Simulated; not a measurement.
Consider a periodic stack without vacuum, 3C silicon carbide (1 1 0) on cubic CsPbBr3 (1 1 0) (film strained to the substrate, started from cuts of the bulks and a machine-learned relaxation; slabs Cs3Pb3Br11 and C32Si32, which can lie off the formulas): substrate slab Cs3Pb3Br11, film C32Si32, surface cells [[0, 1], [-1, 0]] and [[2, 0], [0, 2]], film strained by -3.1 and -3.1 %, outermost planes Br/Br and CSi/CSi as cut, which need not be the usual terminations and can put a slab off its formula. Its start:

```xyz
81
Lattice="8.4853 0.0000 0.0335 0.0000 6.0000 0.0183 1.5251 0.5852 28.0200" Properties=species:S:1:pos:R:3 pbc="T T T"
Cs     6.7531     7.0679     2.3999
Pb     2.5995     3.0909     3.0219
Br     8.9951     4.1706     1.2106
Br     5.0024     4.1088     1.1525
Br     2.6455     6.1378     3.4700
Cs     2.5513     6.0559     7.1827
Pb     6.6461     3.0278     7.4501
Br     4.6627     2.9926     5.1464
Br     8.8430     2.9608     5.1590
Br     6.4147     6.0332     7.3816
Cs     6.4056     6.2270    12.5666
Pb     2.1185     3.1092    11.4433
Br     7.8192     3.0304    10.2474
Br     3.8422     3.0498     9.0861
Br     1.9994     6.1149    11.6175
Br     4.4389     3.2587    13.7651
Br     8.6280     3.2664    13.8286
C      6.6653     1.7442    15.9455
C      6.6654     4.7863    15.9543
C      2.4248     1.7525    15.9248
C      2.4265     4.7756    15.9350
C      8.7588     6.2600    17.5959
C      8.7381     3.2607    17.5190
C      4.4981     6.2604    17.5548
C      4.4893     3.2606    17.4815
C      6.5732     4.7514    19.1070
C      6.5735     1.7614    19.0961
C      2.3376     4.7495    19.0951
C      2.3380     1.7627    19.0837
C      8.6847     3.2524    20.6951
C      8.6834     6.2503    20.7152
C      4.4414     3.2528    20.6770
C      4.4412     6.2501    20.6967
C      6.5546     1.7473    22.2708
C      6.5568     4.7448    22.2898
C      2.3135     1.7472    22.2543
C      2.3135     4.7449    22.2744
C      8.6758     6.2355    23.8879
C      8.6764     3.2446    23.8754
C      4.4364     6.2335    23.8707
C      4.4364     3.2464    23.8602
C      6.5744     4.7322    25.4785
C      6.5808     1.7346    25.4076
C      2.3416     4.7365    25.4594
C      2.3619     1.7342    25.3800
C      8.7322     3.2044    27.0226
C      8.7284     6.2546    27.0327
C      4.4904     3.2164    27.0311
C      4.5002     6.2400    27.0385
Si     5.5941     4.7566    17.4645
Si     5.5938     1.7650    17.4546
Si     1.3691     4.7518    17.4450
Si     1.3686     1.7694    17.4344
Si     7.6858     6.2651    16.0466
Si     7.6560     3.2650    15.9271
Si     3.4224     6.2641    15.9956
Si     3.4226     3.2636    15.8721
Si     5.5478     1.7537    20.6676
Si     5.5510     4.7491    20.6831
Si     1.3079     1.7536    20.6508
Si     1.3098     4.7493    20.6661
Si     7.6884     3.2566    19.0695
Si     7.6758     6.2559    19.1134
Si     3.4497     3.2567    19.0430
Si     3.4338     6.2556    19.0914
Si     5.5474     4.7394    23.9115
Si     5.5312     1.7403    23.8656
Si     1.3069     4.7404    23.8940
Si     1.2942     1.7403    23.8498
Si     7.6630     6.2441    22.3089
Si     7.6659     3.2478    22.2929
Si     3.4217     6.2437    22.2927
Si     3.4247     3.2483    22.2773
Si     5.5013     1.7301    26.9717
Si     5.4939     4.7243    27.0798
Si     1.2720     1.7294    26.9183
Si     1.2230     4.7306    27.0250
Si     7.6784     3.2354    25.5046
Si     7.6749     6.2318    25.5156
Si     3.4540     3.2425    25.5030
Si     3.4576     6.2278    25.5166
```

The start was prepared with a machine-learned potential, and the result is one local minimum, with the in-plane cell held and forces under 0.04 eV/Å; the film can end far from its bulk form.

All values below come from PBE (plane waves to 420 eV, PAW). Spin–orbit coupling is left out; the runs are not spin-polarised. Its k-point mesh 3×4×1, Fermi–Dirac width 0.05 eV.

Task: Predict the relaxed interface.

Result: period: 27.76 Å
heights between the nearest atoms of the two slabs at the two interfaces: 2.14 and 2.08 Å
Br–Si contacts across the interfaces within 1.22 times the sum of covalent radii: 4, mean 2.39 Å
Cs–Si contacts across the interfaces within 1.22 times the sum of covalent radii: 2, mean 4.08 Å
